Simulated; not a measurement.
A periodic model of amorphous indium oxide (In₂₈O₄₂): The frame is taken from the quench, at a set temperature of 300 K (mean kinetic temperature of the stretch 314 K), run with the CHGNet potential and a short-range wall. O atoms were pushed apart under 1.9 Å during the dynamics, to hinder bonds among them. The volume is set by the preparation, not predicted. It is a model cell: composition and starting density were chosen by hand, and all elements were melted together. Levels lie close to the Fermi energy in this frame, and no moments were tried. The stretch lasted under a few ps.

```xyz
70
Lattice="10.1365 0.0000 0.0000 0.0000 10.1365 0.0000 0.0000 0.0000 10.1365" Properties=species:S:1:pos:R:3 pbc="T T T"
In     5.0471     1.2453     1.3155
In     3.3937     8.1929     3.2310
In     6.7866     0.5118     7.0614
In     5.7593     6.7389     4.8380
In     4.3366     8.3787     7.1419
In     8.2814     3.0591     1.9482
In     1.3225     4.6136     3.5447
In     6.5697     3.1864     9.1143
In     1.4969     0.8881     1.7706
In     7.9134     7.0264     7.6454
In     8.6101     4.1408     6.1321
In     7.3580     9.3656     3.5303
In     2.0292     2.6632     6.1413
In     4.5531     0.8380     4.6551
In     5.3070     8.1144     0.4941
In     0.3291     8.0084     3.4450
In     4.9676     4.6653     2.0681
In     5.0544     4.1879     6.2998
In     3.5082     1.0566     8.6241
In     8.7016     9.6795    10.1091
In     9.9823     1.8747     8.6931
In     1.8778     6.3790     6.7804
In     2.8374     3.9726     9.8607
In     1.7331     8.1358     9.8487
In    10.0807     5.3233     9.6135
In     9.6171     1.6863     4.3825
In     8.2292     6.7879     1.5698
In     0.3944     9.3745     6.6979
O      6.1358     2.8380     2.2159
O      2.1944     8.2473     7.5418
O      2.1313     7.1294     4.5637
O      5.5139     1.3882     9.3481
O      3.9619     2.7940     5.1606
O      7.5148     7.2476     3.7246
O      4.9057     4.2815    10.0711
O      9.6693     2.3915     6.4541
O      4.8149     8.7189     4.6684
O      3.6399     0.3291     2.8307
O      1.9826     5.8970     9.1151
O      8.7622     8.7434     1.9390
O      0.7763     3.3838     9.7082
O      9.4777     1.1923     2.2842
O      9.8581     7.3484     6.7284
O      3.0991     1.7746     0.5168
O      6.6139     2.8356     7.0271
O      8.7956     3.5500     4.0136
O      1.4936     1.0983     7.4465
O      1.1106     4.5947     5.7647
O      8.5927     4.8782     8.2091
O      0.5632     0.1505     9.9906
O      8.2485     2.1072    10.0499
O      9.7686     9.6765     4.7729
O      4.6006     6.9676     1.9128
O      4.1919     6.3131     6.5999
O      6.9114     5.5231     6.3833
O      3.7873     9.0399     9.5015
O      7.1055     7.6715     9.7798
O      8.7925    10.0850     7.9370
O      9.9841     7.4125     0.0222
O      8.2549     4.7846     0.9068
O      6.4675     8.5032     7.0843
O      6.1692     9.6217     1.7392
O      1.5433     2.5382     3.9884
O      6.7329     0.7739     4.7776
O      4.6256     0.3677     6.9316
O      5.1297     4.9374     4.1511
O      3.4049     3.1559     7.9115
O      1.7796     8.8779     1.8530
O      9.9369     6.1289     2.8522
O      2.8342     4.5424     1.9747
```

All values below come from PBE, scalar-relativistic without spin-orbit coupling (plane waves to 420 eV, PAW). Sampling: the zone centre alone; Fermi-Dirac width 0.02 eV; no spin polarisation. One k-point is coarse where levels lie close to the Fermi energy, as here: forces can move by some tenths of an eV/Å on a denser mesh.

Q: What static pressure (without the ions' kinetic part) does the frame have on this sampling and cutoff?

A: -3.20 GPa

Q: List the forces that the calculation returns.

A: 
| atom | Fx | Fy | Fz |
|---|---|---|---|
| In1 | 0.14 | 0.01 | 0.22 |
| In2 | 0.01 | 0.21 | -0.90 |
| In3 | 0.21 | 0.33 | -0.20 |
| In4 | 1.06 | 0.28 | 0.26 |
| In5 | 0.08 | 0.10 | 0.20 |
| In6 | -0.32 | -1.05 | 0.23 |
| In7 | -0.10 | 0.94 | -0.21 |
| In8 | 0.20 | 0.52 | 0.90 |
| In9 | 0.39 | 0.37 | -0.37 |
| In10 | -0.04 | -0.28 | 0.36 |
| In11 | -0.64 | 0.47 | 0.10 |
| In12 | -0.09 | -0.50 | -0.67 |
| In13 | 0.06 | 1.10 | 0.02 |
| In14 | 0.60 | 0.26 | 0.39 |
| In15 | 0.51 | 1.31 | -1.02 |
| In16 | 0.01 | 0.19 | 0.02 |
| In17 | -0.67 | 0.09 | 0.40 |
| In18 | -0.19 | -0.06 | -0.07 |
| In19 | -0.01 | 0.33 | 0.02 |
| In20 | -0.60 | -0.89 | 1.08 |
| In21 | -0.28 | -0.31 | -0.49 |
| In22 | -0.46 | -1.49 | -0.94 |
| In23 | -0.15 | 0.17 | 0.26 |
| In24 | 0.82 | 0.35 | -0.27 |
| In25 | -0.39 | -0.24 | 0.18 |
| In26 | 0.67 | -0.34 | 0.08 |
| In27 | 0.21 | -0.85 | 0.28 |
| In28 | 0.03 | -0.35 | 1.10 |
| O29 | -0.01 | -0.28 | -0.32 |
| O30 | -0.29 | 1.55 | -0.05 |
| O31 | -0.96 | 0.55 | -0.77 |
| O32 | 0.44 | -0.79 | 0.12 |
| O33 | -0.26 | -0.68 | 0.26 |
| O34 | -0.81 | 0.45 | 0.05 |
| O35 | 1.34 | 0.48 | 0.24 |
| O36 | -0.18 | -0.40 | 0.37 |
| O37 | 0.11 | -0.65 | 0.61 |
| O38 | -0.17 | 0.39 | 0.53 |
| O39 | -0.02 | 0.27 | -0.34 |
| O40 | 0.30 | 0.94 | 0.70 |
| O41 | 0.23 | 0.49 | 0.45 |
| O42 | 0.54 | 0.84 | 0.43 |
| O43 | -0.38 | -0.05 | 0.36 |
| O44 | -0.82 | -0.04 | 0.09 |
| O45 | 0.49 | -0.33 | 0.08 |
| O46 | -0.17 | 0.38 | -0.03 |
| O47 | 0.84 | -1.37 | -0.01 |
| O48 | 0.37 | 0.91 | 0.34 |
| O49 | 0.07 | 0.54 | -0.28 |
| O50 | 0.58 | 0.18 | -0.19 |
| O51 | -0.23 | -0.47 | -0.69 |
| O52 | 0.27 | -0.06 | -0.60 |
| O53 | -0.60 | -1.17 | 1.36 |
| O54 | -0.24 | -0.39 | -0.10 |
| O55 | -0.27 | 0.37 | -0.96 |
| O56 | -0.25 | -0.40 | -0.22 |
| O57 | 1.40 | -0.25 | -0.10 |
| O58 | -0.58 | 0.47 | 0.17 |
| O59 | -1.08 | -0.71 | -0.57 |
| O60 | 0.09 | 1.50 | -0.67 |
| O61 | 0.39 | -0.40 | -0.10 |
| O62 | -0.04 | 0.55 | -0.25 |
| O63 | -1.06 | -1.21 | -0.33 |
| O64 | 0.44 | -0.18 | 0.42 |
| O65 | -0.73 | -0.21 | -0.97 |
| O66 | 0.16 | 0.16 | -0.12 |
| O67 | -0.21 | 0.23 | -0.74 |
| O68 | -0.11 | -1.07 | 0.97 |
| O69 | 1.00 | -0.76 | 0.07 |
| O70 | -0.68 | -0.10 | -0.18 |
(forces in eV/Å)
